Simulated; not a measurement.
System: CsCl-type TlI (high-temperature phase). Method: PBEsol (plane waves, PAW).

Settings: plane-wave cutoff 500 eV, 10×10×10 k mesh, Fermi–Dirac smearing 0.05 eV, scalar-relativistic PAW data made under PBE.

Cell (relaxed at this level):

```
CELL_PARAMETERS angstrom
      4.13628     0.00000     0.00000
      0.00000     4.13628     0.00000
      0.00000     0.00000     4.13628
ATOMIC_POSITIONS crystal
  Tl 0.00000 0.00000 0.00000
  I  0.50000 0.50000 0.50000
```

Task: Give the computed band gap.

Result: 
band gap: 1.39 eV (on the SCF k mesh)

Spin–orbit coupling is not included; with these elements it can move the gap by several tenths of an eV or more.

The computed numbers hold no vibrational or temperature effects.

Computing time: about 26 core-seconds (a rough figure).

The program is a first-principles code.
